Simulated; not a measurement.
The reference is Ag2O (space group Pn-3m, No. 224; a = 4.707 Å). Axes: x, y, z lie along the cube axes.

Calculations: unnamed code, PBEsol, PAW, cutoff 420 eV, no spin-orbit coupling.

Base values:

Pressure: 0.0 GPa

It is then changed as follows: tensor shear ε_xy = +2.00 % (engineering shear γ = 0.0400); the atoms relax in the strained cell.

Q: What happens to the largest internal atomic displacement?

A: The largest internal atomic displacement amounts to 0.044 Å.

Q: Predict the new pressure.

A: The pressure (mean of the normal stresses, compression positive) is still 0.0 GPa.

Q: What happens to the energy relative to the base?

A: The energy hardly moves.

In this calculation the sheared cell lies very slightly lower in energy than the cubic one, and its shear stress pushes it further from cubic, so the cubic cell is held by symmetry and not stable against this shear. Phonons were not computed. PBEsol gives the unstrained crystal no gap, though real Ag2O is a semiconductor: semilocal functionals underestimate gaps. The final runs are not spin-polarised.
